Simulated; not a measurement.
Take PtS₂ in the CdI2 type structure (space group P-3m1, No. 164; a = 3.552 Å, c = 5.128 Å; layered, stacked along the Cartesian z axis) as the base.

Levels (PAW): r2SCAN+rVV10 (500 eV, no SOC); HSE06 (420 eV, no spin-orbit coupling).

Its gap is 0.80 eV with r2SCAN+rVV10 and 1.23 eV with HSE06.

Perturbation: full substitution Pt → Te; the structure is relaxed again.

With r2SCAN+rVV10 the gap becomes 0.37 eV.

If the HSE06 correction stayed the same, what would the HSE06 gap be, and what does the HSE06 run give?

A rigid correction of +0.43 eV gives 0.80 eV. The HSE06 run gives 0.68 eV, so the correction itself changes by -0.12 eV.

Single points use the geometry relaxed with r2SCAN+rVV10. HSE06 was sampled on its mesh, a few special points and the semilocal edge points, so its gap is an upper bound. With Pt and Te present, leaving out spin-orbit coupling can change the band edges. Stability against distortions was not tested. As relaxed here, TeS2 is a hypothetical phase, not in the database extracts checked.
